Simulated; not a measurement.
## CsSnI3, response to strain

The parent structure is CsSnI$_{3}$ in the cubic perovskite structure (space group Pm-3m, No. 221).

```
CELL_PARAMETERS angstrom
      6.13052     0.00000     0.00000
      0.00000     6.13052     0.00000
      0.00000     0.00000     6.13052
ATOMIC_POSITIONS crystal
  Cs 0.00000 0.00000 0.00000
  Sn 0.50000 0.50000 0.50000
  I  0.50000 0.00000 0.50000
  I  0.00000 0.50000 0.50000
  I  0.50000 0.50000 0.00000
```

Cartesian axes are those of the cell as printed.

Strains are applied to the cell and any free atomic positions relax; under biaxial strain the out-of-plane vector relaxes too.

Calculations: PBEsol (PAW, no spin-orbit coupling).

Notes on the quantities. energy relative to the base: free energy F.

```tsv
biaxial strain, plane normal [111], relaxed out of plane (%)	energy relative to the base (meV/atom)
0	0.0
1	?
1.5	1.3
2	2.2
2.5	3.5
```

**Question.** Fit ΔE = Aε² + Bε³ (ε in %) to the rows shown and predict the withheld row.

**Answer.** Least squares on the printed values gives A = 0.568 and B = -0.0040 meV/atom (largest residual 0.0 meV/atom); this predicts 0.6 meV/atom, and the run gives 0.6 meV/atom, in agreement.

Stability against distortions was not tested. Many cubic perovskites are stable only at high temperature; tilts and polar distortions were not tested.
